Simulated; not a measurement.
## W2C, alloy series

The parent structure is W₂C (space group P-3m1, No. 164; a = 3.035 Å, c = 4.656 Å).

The other end (x = 1) is MoW2 (space group P-3m1, No. 164; a hypothetical phase, not in the database extracts checked): 16.04 Å³/atom, gap zero; this end may not be an ambient phase.

Mo replaces a fraction x of C, a hypothetical substitution (in real tungsten carbides Mo takes the place of W, not of carbon); each row is one arrangement (x, atoms in the cell, starting space group or random), fully relaxed.

All numbers come from PBE-D3(BJ)/PAW, no spin-orbit coupling.

Notes on the quantities. mixing energy: to 0.01 eV only: unlike meshes or grids; against an end that may be hypothetical.

```tsv
case	mixing energy	density
base	–	16.98 g/cm³
x(Mo) = 0.25, 12 atoms, P-1	+0.23 eV/atom	16.33 g/cm³
x(Mo) = 0.5, 12 atoms, P-3m1	+0.01 eV/atom	16.40 g/cm³
x(Mo) = 0.5, 12 atoms, C2/c	+0.20 eV/atom	16.08 g/cm³
x(Mo) = 0.5, 6 atoms, P2/m	+0.07 eV/atom	16.18 g/cm³
```

These are small ordered cells, not random alloys; other orderings at the same x differ. Whether these cells are dynamically stable was not tested. The final runs are not spin-polarised. MoW2 relaxed to a close-packed metal with 12 neighbours per atom. Real Mo–W alloys are bcc and lower in energy, so mixing energies against the stable alloy would be higher than those listed. In all four substituted cells the shape changed so far on relaxing that each is another structure, so the rows don't follow one structure type with x. The program warned that a D3 coordination switch lies within reach, so dispersion energies are less smooth here.
